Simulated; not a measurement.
**Response to strain in Na2Te**

The parent structure is Na₂Te in the anti-fluorite structure (space group Fm-3m, No. 225; a = 7.246 Å). Axes: x, y, z lie along the cube axes.

Strains are applied to the cell and any free atomic positions relax; under biaxial strain the out-of-plane vector relaxes too.

All numbers come from PBEsol, no spin-orbit coupling.

Notes on the quantities. energy relative to the base: free energy F.

| biaxial strain, plane normal [001], relaxed out of plane (%) | energy relative to the base (meV/atom) |
|---|---|
| -3 | 6.9 |
| -2.5 | 4.8 |
| -2 | 3.1 |
| -1.5 | ? |
| -1 | 0.8 |
| -0.5 | 0.2 |
| 0 | 0.0 |

Q: Fit ΔE = Aε² + Bε³ (ε in %) to the rows shown and predict the withheld row.

A: Least squares on the printed values gives A = 0.792 and B = 0.0086 meV/atom (largest residual 0.0 meV/atom); this predicts 1.8 meV/atom, and the run gives 1.7 meV/atom, in agreement.

Whether these cells are dynamically stable was not tested.
